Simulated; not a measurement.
Take HgTe in the zinc blende structure (space group F-43m, No. 216) as the base.

```
HgTe
1.0
    0.00000     3.28640     3.28640
    3.28640     0.00000     3.28640
    3.28640     3.28640     0.00000
Te Hg
1 1
Direct
  0.75000   0.75000   0.75000
  0.00000   0.00000   0.00000
```

Cartesian axes are those of the cell as printed.

The values are results of Kohn–Sham DFT with the r2SCAN functional, run with PAW and 500 eV plane waves, no spin-orbit coupling, not measurements.

Before the change:

- Shortest interatomic distance: 2.846 Å

One thing is altered: a free-standing slab of 4 layers (8 atoms, 2 a layer) is cut normal to [110], with 15 Å of vacuum and the in-plane cell held at bulk.

Q: What does the calculation give for the gap character, change of the spacing d23 from its bulk value of 2.324 Å, excess energy per area of both faces and shortest interatomic distance after the change?

A: The gap character comes out as direct at Γ; the change of the spacing d23 from its bulk value of 2.324 Å is +14.7 %; the excess energy per area of both faces (slab less bulk energy over the cell's area) amounts to 0.27 J/m² (uncertain by up to 0.04 J/m²); the shortest interatomic distance drops by 0.078 Å (2.846 Å → 2.768 Å).

The slab's atoms were relaxed, and d23 is taken between the mean heights of layers 2 and 3. The outer atoms lose one of their four neighbours by the cut itself. In the relaxed slab layers 2 and 3 also move apart, so that the bonds between them are much longer than the others and each inner atom has three short bonds and one stretched one. With no bulk-like interior left, half the excess energy isn't the surface energy of thick HgTe(110).

Slab and bulk use different k-meshes, which limits the precision of the excess energy. Spin-orbit coupling, missing from the scalar runs, can matter with Hg and Te. No phonon test of stability was made. All final runs are without spin polarisation. k-point labels follow each cell's own Brillouin zone.
